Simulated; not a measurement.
# Step by step: surface energy of the ZrN(100) slab, the mean of its two faces

Subject: the surface energy of the ZrN(100) slab, the mean of its two faces. Reaction: 4 ZrN (rock salt) → cell A.

A: a slab of ZrN (rock salt, Fm-3m) cut along (100), 8 atoms, oblique cell of 3.25 × 4.59 Å (10.6 Å²), symmetry P4/nmm, 7.0 Å thick under 16 Å of vacuum, in-plane vectors held at the crystal's; planes from bottom to top: ZrN × 4; all atoms within 0.5 Å of the crystal's sites, so no reconstruction; partly filled levels (a metallic host or states in the gap) with PBE; spin state with PBE: run without spin.

Setting: static, neutral cells (PAW) whose structures rest at the PBE level. The program runs with its default PAW set. Other levels take these structures. The lattices are those relaxed with PBE, so at other levels the solids can be strained, which adds to the spread. A D3(BJ) dispersion term was computed beside PBE and is taken off; PBEsol was run without one.

Total energies of the cells in eV, at zero smearing width. They compare only within one column; the weights balance every element.

| cell | atoms | weight | PBE | PBEsol |
|---|---|---|---|---|
| A: ZrN(100) slab | 8 | +1 | -18283.35927 | -18041.60956 |
| ZrN (rock salt) | 2 | −4 | -4571.31394 | -4510.96355 |

PBE: (-18283.35927) − 4 × (-4571.31394) = 1.8965 eV; dividing by 2 × 10.553 Å² and converting at 16.022 J/m² per eV/Å² gives 1.44 J/m².

PBEsol: (-18041.60956) − 4 × (-4510.96355) = 2.2446 eV; dividing by 2 × 10.553 Å² and converting at 16.022 J/m² per eV/Å² gives 1.70 J/m².
